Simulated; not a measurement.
Consider a (11-20) superlattice of 1 layers of CdSe and 3 of MgTe (both in the wurtzite type), in-plane lattice that of CdSe; the cell holds Cd2Se2Mg6Te6 (MgTe held in this type, which need not be the stable form).

Calculation: PBE (plane waves to 420 eV, PAW). No spin–orbit coupling; with elements this heavy it can move edges by tenths of an eV. Its k-point mesh 3×4×3, Fermi–Dirac width 0.01 eV.

Q: Predict its period and gap.

A: The period comes out as 9.43 Å and the in-plane lattice vector comes out as 7.591 Å. The PBE gap of the superlattice over the mesh and listed points off it is 1.83 eV.
